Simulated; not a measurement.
## ZnSe, point defects

The parent structure is an 8-atom supercell of ZnSe in the zinc blende structure (space group F-43m, No. 216) at its relaxed geometry.

```
CELL_PARAMETERS angstrom
     -5.73302     0.00000     0.00000
      0.00000     0.00000     5.73302
      0.00000     5.73302     0.00000
ATOMIC_POSITIONS crystal
  Se 0.25000 0.75000 0.75000
  Se 0.75000 0.75000 0.25000
  Se 0.75000 0.25000 0.75000
  Se 0.25000 0.25000 0.25000
  Zn 0.00000 0.00000 0.00000
  Zn 0.50000 0.00000 0.50000
  Zn 0.50000 0.50000 0.00000
  Zn 0.00000 0.50000 0.50000
```

One neutral defect a cell, atoms relaxed at fixed cell.

Method: PBE/PAW, no spin-orbit coupling, earlier PAW set.

Candidates:
(a) Se on a Zn site (antisite)
(b) Zn vacancy
(c) Zn interstitial (started 2.48 Å from the nearest host atom)

### Question
Order them by largest displacement of a host atom from its site in the perfect cell, lowest first.

### Answer
(b) Zn vacancy (0.00 Å), (c) Zn interstitial (started 2.48 Å from the nearest host atom) (0.09 Å), (a) Se on a Zn site (antisite) (0.30 Å)

Other magnetic orders, which the real material may have, were not ruled out. In so small a cell the defect repeats every few ångströms: this is an ordered compound, not a dilute defect. Seeded moments were not kept for Se on a Zn site (antisite) and Zn interstitial (started 2.48 Å from the nearest host atom).
